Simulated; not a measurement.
# A computed series for Gd: response to strain

Take Gd in the hcp (Mg type) structure (space group P6_3/mmc, No. 194; ferromagnetic; relaxed with 0.1 eV smearing) as the base.

```
CELL_PARAMETERS angstrom
      3.56877     0.00000     0.00000
     -1.78439     3.09065     0.00000
      0.00000     0.00000     5.70008
ATOMIC_POSITIONS crystal
  Gd 0.33333 0.66667 0.75000
  Gd 0.66667 0.33333 0.25000
```

Cartesian axes are those of the cell as printed.

Strains are applied to the cell and any free atomic positions relax; under biaxial strain the out-of-plane vector relaxes too; under stress the whole cell relaxes.

Computed with PBEsol/PAW, no spin-orbit coupling, earlier PAW set.

Notes on the quantities. energy relative to the base: free energy F; pressure: mean of the normal stresses, compression positive.

| case | largest site moment | energy relative to the base | shortest interatomic distance | pressure |
|---|---|---|---|---|
| base | 7.28 μB | 0 meV/atom | 3.517 Å | 0.0 GPa |
| biaxial strain +3.98 %, plane normal [001], relaxed out of plane | 7.27 μB | – | 3.526 Å | -1.9 GPa |
| isotropic strain +0.34 % | 7.29 μB | +0.3 meV/atom | 3.529 Å | -0.3 GPa |
| uniaxial strain ε_xx = −4.58 % | 7.25 μB | +14 meV/atom | 3.405 Å | 1.7 GPa |
| uniaxial strain ε_xx = +0.91 % | 7.28 μB | +0.5 meV/atom | 3.522 Å | -0.3 GPa |
| uniaxial strain ε_zz = +3.15 % | 7.31 μB | ___ | 3.569 Å | -1.0 GPa |
| tensor shear ε_yz = +2.39 % | 7.26 μB | +4.8 meV/atom | 3.442 Å | 0.0 GPa |
| uniaxial stress, 0.5 GPa tension along x | 7.28 μB | ___ | 3.516 Å | – |

### Question
Complete the table.

### Answer

- uniaxial strain ε_zz = +3.15 %, energy relative to the base: +6.7 meV/atom
- uniaxial stress, 0.5 GPa tension along x, energy relative to the base: +0.4 meV/atom

Only ferromagnetic order was run, which is also the order of real Gd at low temperature. The state of the 4f shell was not checked for lower solutions. Beyond what the load breaks, stability against distortions was not tested.
